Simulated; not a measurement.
Start of a relaxation of a double-walled tube, (3,3) carbon inside (8,8) carbon:

```yaml
crystal:
  lattice:
    - [22.00000, 0.00000, 0.00000]
    - [0.00000, 22.00000, 0.00000]
    - [0.00000, 0.00000, 2.46600]
  atoms:
    - { symbol: C, position: [0.58711, 0.53170, 0.50000] }
    - { symbol: C, position: [0.57101, 0.55959, 0.00000] }
    - { symbol: C, position: [0.51610, 0.59129, 0.00000] }
    - { symbol: C, position: [0.48390, 0.59129, 0.50000] }
    - { symbol: C, position: [0.42899, 0.55959, 0.50000] }
    - { symbol: C, position: [0.41289, 0.53170, 0.00000] }
    - { symbol: C, position: [0.41289, 0.46830, 0.00000] }
    - { symbol: C, position: [0.42899, 0.44041, 0.50000] }
    - { symbol: C, position: [0.48390, 0.40871, 0.50000] }
    - { symbol: C, position: [0.51610, 0.40871, 0.00000] }
    - { symbol: C, position: [0.57101, 0.44041, 0.00000] }
    - { symbol: C, position: [0.58711, 0.46830, 0.50000] }
    - { symbol: C, position: [0.74508, 0.53227, 0.50000] }
    - { symbol: C, position: [0.73877, 0.56398, 0.00000] }
    - { symbol: C, position: [0.71408, 0.62360, 0.00000] }
    - { symbol: C, position: [0.69611, 0.65048, 0.50000] }
    - { symbol: C, position: [0.65048, 0.69611, 0.50000] }
    - { symbol: C, position: [0.62360, 0.71408, 0.00000] }
    - { symbol: C, position: [0.56398, 0.73877, 0.00000] }
    - { symbol: C, position: [0.53227, 0.74508, 0.50000] }
    - { symbol: C, position: [0.46773, 0.74508, 0.50000] }
    - { symbol: C, position: [0.43602, 0.73877, 0.00000] }
    - { symbol: C, position: [0.37640, 0.71408, 0.00000] }
    - { symbol: C, position: [0.34952, 0.69611, 0.50000] }
    - { symbol: C, position: [0.30389, 0.65048, 0.50000] }
    - { symbol: C, position: [0.28592, 0.62360, 0.00000] }
    - { symbol: C, position: [0.26123, 0.56398, 0.00000] }
    - { symbol: C, position: [0.25492, 0.53227, 0.50000] }
    - { symbol: C, position: [0.25492, 0.46773, 0.50000] }
    - { symbol: C, position: [0.26123, 0.43602, 0.00000] }
    - { symbol: C, position: [0.28592, 0.37640, 0.00000] }
    - { symbol: C, position: [0.30389, 0.34952, 0.50000] }
    - { symbol: C, position: [0.34952, 0.30389, 0.50000] }
    - { symbol: C, position: [0.37640, 0.28592, 0.00000] }
    - { symbol: C, position: [0.43602, 0.26123, 0.00000] }
    - { symbol: C, position: [0.46773, 0.25492, 0.50000] }
    - { symbol: C, position: [0.53227, 0.25492, 0.50000] }
    - { symbol: C, position: [0.56398, 0.26123, 0.00000] }
    - { symbol: C, position: [0.62360, 0.28592, 0.00000] }
    - { symbol: C, position: [0.65048, 0.30389, 0.50000] }
    - { symbol: C, position: [0.69611, 0.34952, 0.50000] }
    - { symbol: C, position: [0.71408, 0.37640, 0.00000] }
    - { symbol: C, position: [0.73877, 0.43602, 0.00000] }
    - { symbol: C, position: [0.74508, 0.46773, 0.50000] }
```

Computed with PBE+D3(BJ) (plane waves to 420 eV, PAW). Mesh 1×1×30. No spin polarisation. Isolated but for its images some 11 Å away. An idealised model. Both parts are forced into one period, so they are strained to fit. Fermi–Dirac width 0.05 eV. Atoms and the period are free.

### Question
What does it relax into, and how much energy is released?

### Answer
The free energy falls by 0.381 eV a period.

```yaml
crystal:
  lattice:
    - [22.00000, 0.00000, 0.00000]
    - [0.00000, 22.00000, 0.00000]
    - [0.00000, 0.00000, 2.46548]
  atoms:
    - { symbol: C, position: [0.58923, 0.53270, 0.50000] }
    - { symbol: C, position: [0.57266, 0.56143, 0.00000] }
    - { symbol: C, position: [0.51603, 0.59414, 0.00000] }
    - { symbol: C, position: [0.48285, 0.59418, 0.50000] }
    - { symbol: C, position: [0.42617, 0.56147, 0.50000] }
    - { symbol: C, position: [0.40956, 0.53272, 0.00000] }
    - { symbol: C, position: [0.40956, 0.46728, 0.00000] }
    - { symbol: C, position: [0.42617, 0.43853, 0.50000] }
    - { symbol: C, position: [0.48285, 0.40582, 0.50000] }
    - { symbol: C, position: [0.51603, 0.40586, 0.00000] }
    - { symbol: C, position: [0.57266, 0.43857, 0.00000] }
    - { symbol: C, position: [0.58923, 0.46730, 0.50000] }
    - { symbol: C, position: [0.74634, 0.53239, 0.50000] }
    - { symbol: C, position: [0.74001, 0.56428, 0.00000] }
    - { symbol: C, position: [0.71523, 0.62414, 0.00000] }
    - { symbol: C, position: [0.69715, 0.65116, 0.50000] }
    - { symbol: C, position: [0.65134, 0.69697, 0.50000] }
    - { symbol: C, position: [0.62434, 0.71508, 0.00000] }
    - { symbol: C, position: [0.56452, 0.73993, 0.00000] }
    - { symbol: C, position: [0.53264, 0.74626, 0.50000] }
    - { symbol: C, position: [0.46786, 0.74599, 0.50000] }
    - { symbol: C, position: [0.43599, 0.73955, 0.00000] }
    - { symbol: C, position: [0.37612, 0.71485, 0.00000] }
    - { symbol: C, position: [0.34899, 0.69694, 0.50000] }
    - { symbol: C, position: [0.30294, 0.65138, 0.50000] }
    - { symbol: C, position: [0.28492, 0.62435, 0.00000] }
    - { symbol: C, position: [0.26062, 0.56431, 0.00000] }
    - { symbol: C, position: [0.25448, 0.53238, 0.50000] }
    - { symbol: C, position: [0.25448, 0.46762, 0.50000] }
    - { symbol: C, position: [0.26062, 0.43569, 0.00000] }
    - { symbol: C, position: [0.28492, 0.37565, 0.00000] }
    - { symbol: C, position: [0.30294, 0.34862, 0.50000] }
    - { symbol: C, position: [0.34899, 0.30306, 0.50000] }
    - { symbol: C, position: [0.37612, 0.28515, 0.00000] }
    - { symbol: C, position: [0.43599, 0.26045, 0.00000] }
    - { symbol: C, position: [0.46786, 0.25401, 0.50000] }
    - { symbol: C, position: [0.53264, 0.25374, 0.50000] }
    - { symbol: C, position: [0.56452, 0.26007, 0.00000] }
    - { symbol: C, position: [0.62434, 0.28492, 0.00000] }
    - { symbol: C, position: [0.65134, 0.30303, 0.50000] }
    - { symbol: C, position: [0.69715, 0.34884, 0.50000] }
    - { symbol: C, position: [0.71523, 0.37586, 0.00000] }
    - { symbol: C, position: [0.74001, 0.43572, 0.00000] }
    - { symbol: C, position: [0.74634, 0.46761, 0.50000] }
```
